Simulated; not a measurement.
## NaMgF3 with two functionals, pressure 100 GPa

Consider NaMgF$_{3}$ in the cubic perovskite structure (space group Pm-3m, No. 221; a = 3.955 Å; a cell from a computed database, its experimental status unchecked).

(Cell as relaxed with PBE.)

Levels (PAW): PBE (420 eV, no spin-orbit coupling); r2SCAN (500 eV, scalar-relativistic without spin-orbit coupling).

Each level relaxes its own structure.

```json
[
 {"base": "volume per atom", "PBE": "12.37 Å³", "r2SCAN": "11.75 Å³"},
 {"base": "lattice parameter a", "PBE": "3.955 Å", "r2SCAN": "3.887 Å"},
 {"base": "band gap", "PBE": "5.92 eV", "r2SCAN": "7.07 eV"}
]
```

Modification: cell and atoms relaxed at a pressure of 100 GPa.

```json
[
 {"quantity": "band gap", "PBE": "8.78 eV", "r2SCAN": "9.92 eV"},
 {"quantity": "smallest direct gap", "PBE": "9.31 eV", "r2SCAN": "10.46 eV"},
 {"quantity": "lattice parameter a", "PBE": "3.354 Å", "r2SCAN": "3.333 Å"},
 {"quantity": "shift of the gap caused by the change", "PBE": "+2.86 eV", "r2SCAN": "+2.85 eV"}
]
```

PBE's band gap lies 1.14 eV below r2SCAN's; PBE's smallest direct gap lies 1.15 eV below r2SCAN's; PBE's lattice parameter a lies 0.021 Å above r2SCAN's (0.6 %). Neither level is exact; r2SCAN is the comparison here, not a measurement.

Load acts through the strain it causes; cell and atoms are relaxed under it. Stability against distortions was not tested. No other phases were tried under pressure. Many cubic perovskites are stable only at high temperature; tilts and polar distortions were not tested.
